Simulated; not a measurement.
**Gd, response to strain**

Take Gd in the hcp (Mg type) structure (space group P6_3/mmc, No. 194; a = 3.569 Å, c = 5.701 Å; ferromagnetic; relaxed with 0.1 eV smearing) as the base. Axes: x lies along a and z along c of the hexagonal cell.

Strains are applied to the cell and any free atomic positions relax; under stress the whole cell relaxes.

The values are results of PBEsol (PAW; 420 eV plane waves; no SOC), not measurements.

Notes on the quantities. energy relative to the base: free energy F; pressure: mean of the normal stresses, compression positive.

| change | energy relative to the base | largest site moment | pressure | shortest interatomic distance |
|---|---|---|---|---|
| base | 0 meV/atom | 7.29 μB | 0.0 GPa | 6.647 bohr |
| isotropic strain +0.34 % | ___ | 7.29 μB | -0.3 GPa | 6.669 bohr |
| uniaxial strain ε_xx = −4.58 % | +14 meV/atom | 7.25 μB | ___ | 6.436 bohr |
| uniaxial strain ε_xx = +0.91 % | +0.5 meV/atom | 7.29 μB | -0.3 GPa | ___ |
| uniaxial strain ε_zz = +3.15 % | +6.7 meV/atom | 7.31 μB | -1.0 GPa | 6.745 bohr |
| uniaxial stress, 0.5 GPa tension along x | +0.4 meV/atom | 7.28 μB | – | 6.645 bohr |
| tensor shear ε_yz = +2.39 % | ___ | 7.26 μB | 0.0 GPa | 6.506 bohr |

Problem. Complete the table.

Solution. 
- isotropic strain +0.34 %, energy relative to the base: +0.3 meV/atom
- uniaxial strain ε_xx = −4.58 %, pressure: 1.7 GPa
- uniaxial strain ε_xx = +0.91 %, shortest interatomic distance: 6.656 bohr
- tensor shear ε_yz = +2.39 %, energy relative to the base: +4.8 meV/atom

Other magnetic orders, which the real material may have, were not ruled out. The state of the 4f shell was not checked for lower solutions. Stability under load was not tested beyond the relaxation.
